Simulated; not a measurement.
## Relaxation of the atoms of a sheet of ZrS2 (3 atoms in the cell) at several settings

```xyz
3
Lattice="3.7105 0.0000 0.0000 -1.8553 3.2134 0.0000 0.0000 0.0000 16.9473" Properties=species:S:1:pos:R:3 pbc="T T T"
Zr     0.0000     0.0000     8.4737
S      0.0000     2.1423     9.9473
S      1.8553     1.0711     7.0000
```

Base: PBE. Its settings: basis.ecutwfc = 420 eV; kpoints.mp_grid.grid = 8 8 1; hamiltonian.xc = pbe; hamiltonian.pseudopotentials = {kind: paw} (the program's default PAW files); scf.occupations.method = gaussian; scf.occupations.width = 0.272 eV.

Each line gives the change from the base single point and the result:

- atoms moved at random; relax: default → atoms; relax.f_tol: default → 0.1 eV/Å: pressure averaged over the cell with its vacuum -0.22 GPa; largest force (vector length) 0.059 eV/Å; relaxation steps 3; free energy against the base single point -4.8 meV/atom.
- atoms moved at random; relax: default → atoms; relax.f_tol: default → 0.03 eV/Å: pressure averaged over the cell with its vacuum -0.23 GPa; largest force (vector length) 0.005 eV/Å; relaxation steps 4; free energy against the base single point -5.0 meV/atom.
- atoms moved at random; relax: default → atoms; relax.f_tol: default → 0.005 eV/Å: pressure averaged over the cell with its vacuum -0.23 GPa; relaxation steps 5; free energy against the base single point -5.0 meV/atom.

The starting cell was generated: these elements placed on a structure prototype, without a prior relaxation; it need not be a known phase or ordering of this composition. Its lattice was rescaled in the plane by a random factor within 2.5 % of one.

Keys are those of the program.
